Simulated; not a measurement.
## Response to strain in CdSe

Base system: CdSe in the zinc blende structure (space group F-43m, No. 216; a = 6.1332 Å).

Strains are applied to the cell and any free atomic positions relax.

All numbers come from r2SCAN (plane waves to 500 eV, PAW, no spin-orbit coupling).

Candidates:
(a) isotropic strain +0.50 %
(b) isotropic strain +3.00 %
(c) isotropic strain +1.00 %
(d) isotropic strain +2.00 %

Notes on the quantities. energy relative to the base: free energy F.

Problem. Order them by energy relative to the base, lowest first.

Solution. (a) isotropic strain +0.50 % (+1.0 meV/atom), (c) isotropic strain +1.00 % (+4.0 meV/atom), (d) isotropic strain +2.00 % (+15 meV/atom), (b) isotropic strain +3.00 % (+34 meV/atom)

Stability against distortions was not tested.

The program is a quantum-chemistry and plane-wave code.
